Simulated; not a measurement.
In on the Pb site (In_Pb) (orthorhombic CsPbBr3 host)

The numbers are results of PBE, PAW (plane waves to 420 eV), not measurements. A supercell of 80 sites (2×1×2 repeats of a cell of 20 atoms) was used; the energies come from a 1×2×1 shifted sampling of its zone. Site at the start: the Pb site. Charged cells carry a point-charge image correction with potential alignment at far atoms. Dielectric constants: PBE linear response of the host. Host gap at this level: 2.12 eV. These values are not converged in cell size to better than tenths of an eV.  Spin–orbit coupling is left out, which matters for these heavy elements. Each state is the lowest found from its start.

Charges with a result: +1, 0, −1. Others weren't obtained, and one of them could lie lower, also by skipping a charge.

| charge | moment (μB) | point group | largest move off a lattice site (Å) | image correction with alignment (eV) |
|---|---|---|---|---|
| +1 | not spin-polarised | Ci | 0.34 | 0.00 |
| 0 | 1.0 | Ci | 0.20 | 0.00 |
| −1 | not spin-polarised | Ci | 0.17 | 0.07 |

Point groups are those of the whole cell at tolerances of 0.03 and 0.1 Å ("near" where only the looser one holds); none is given for unsettled states.

Transition levels above the valence-band maximum: ε(+1/0) = 0.97 eV; ε(0/−1) = 0.66 eV. On the lower envelope of the bound states, inside the gap: (+1/−1) at 0.81 eV; the others aren't thermodynamic.

Flagged in the runs: a host whose relaxation on this sampling wasn't shown to rest, a strain field that reaches the edge of the cell.
